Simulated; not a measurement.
Structures of equal composition on the (111) surface of silicon (Si plane on top): (√3x√3)R30° B adatom at H3; (√3x√3)R30° B adatom at T4. The slabs share one bottom face, and each structure is named by its start. These are constructed structures in small cells; real faces may alloy, dewet or reconstruct in larger ones, and not all known structures of the face are among them. Slabs of about 13 Å, Fermi-Dirac smearing of 0.025 eV. Bottom of the slabs: H caps. Relaxed from the named starts with such symmetry as they have, on meshes of like density; energies extrapolated to zero smearing; spin only where a row says so; no spin-orbit coupling, no U. Brackets mark spin-polarised runs, whose order is one that fits the cell. Where a second, spin-polarised start was run, the lower counts.

Level of theory: PBE (plane waves to 420 eV, PAW).

### Question
Rank these by energy per 1x1 cell (lowest first), as PBE gives it.

### Answer
(√3x√3)R30° B adatom at T4 (0.000 eV (3 B–Si bonds formed)), (√3x√3)R30° B adatom at H3 (0.464 eV, no gap on the mesh)
